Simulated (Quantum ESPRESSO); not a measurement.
A working Quantum ESPRESSO input for BN (P6_3mc, 8 atoms in the cell) (DFT, PBE, plane waves, PseudoDojo standard norm-conserving (PBE) pseudopotentials):

```fortran
&CONTROL
   calculation = 'scf'
   prefix = 'bn'
   outdir = './out'
   pseudo_dir = './'
   tprnfor = .true.
   tstress = .true.
/
&SYSTEM
   ibrav = 4
   celldm(1) = 4.8907785001
   celldm(3) = 3.273744277052
   nat = 8
   ntyp = 2
   ecutwfc = 85
   occupations = 'smearing'
   smearing = 'methfessel-paxton'
   degauss = 0.0147
/
&ELECTRONS
   conv_thr = 1e-10
   mixing_beta = 0.7
/
ATOMIC_SPECIES
B     10.8100  B.upf
N     14.0070  N.upf
ATOMIC_POSITIONS {crystal}
B     0.0000000000    0.0000000000    0.0000000000
B     0.0000000000    0.0000000000    0.5000000000
B     0.6666666667    0.3333333333    0.7501800000
B     0.3333333333    0.6666666667    0.2501800000
N     0.0000000000    0.0000000000    0.8121600000
N     0.0000000000    0.0000000000    0.3121600000
N     0.6666666667    0.3333333333    0.5632900000
N     0.3333333333    0.6666666667    0.0632900000
K_POINTS {automatic}
12 12 3  0 0 0
```

The run converged in 14 iterations: free energy E − TS -1458.7031 eV; top of the valence band (on the code's own zero) 10.61 eV; gap on the k-point mesh 5.50 eV; pressure -10.96 GPa; largest force (vector length) 0.429 eV/Å. Each of these slips is then made, one at a time:

(1)
```diff
-   ecutwfc = 85
+   ecutwfc = 42
```

(2)
```diff
-   ecutwfc = 85
+   ecutwfc = 13
```

**Question.** How does each altered input end?

**Answer.** 
(1) An energy in the wrong unit. The run converged in 15 iterations without an error; against the sound input the free energy goes up by 535 meV/atom, the pressure goes from -10.96 to -59.05 GPa, the largest force moves little (0.429 to 0.425 eV/Å) and the gap on the mesh goes from 5.496 to 5.413 eV.

(2) A basis or grid far too coarse for these potentials. The run converged in 13 iterations without an error; against the sound input the free energy goes up by 11.3 eV/atom, the pressure goes from -10.96 to -145.7 GPa, the largest force goes from 0.429 to 0.395 eV/Å and the gap on the mesh goes from 5.496 to 3.255 eV.

The starting cell was generated: these elements placed on a structure prototype, without a prior relaxation; it need not be a known phase or ordering of this composition. Its lattice was rescaled by a random factor within 2.5 % of one. In the base run, with a pressure of about -11 GPa the cell is away from its equilibrium volume at this level.

Left out of this page: 4 runs of the series outside the window shown, repeating another row's setting, or not comparable.
